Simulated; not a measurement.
# The (110) surface of polar orthorhombic HfO2 (a metastable polymorph) in its 1x1 cell (cut with top plane 3 O, bottom plane 3 O), outermost plane spacing 0.15 Å in the ideal cut

The numbers are results of PBE (plane waves to 420 eV, PAW), not measurements.

Slab: 48 atoms, Hf16O32, 13.2 Å thick at the start; k 5x4x1, smearing 0.025 eV, dipole-corrected; all atoms relaxed; held to the start's symmetry, so lower structures may exist; no spin, no spin-orbit, no U.

- surface energy (mean of both faces) = 1.45 J/m²
- surface energy before relaxation = 2.15 J/m²
- ionisation potential (bulk valence edge below the top vacuum level) = 6.01 eV
- electron affinity (the ionisation potential less the bulk band gap) = 1.65 eV
- energy released by relaxation = 3.26 eV
- cost = roughly 90 core-minutes
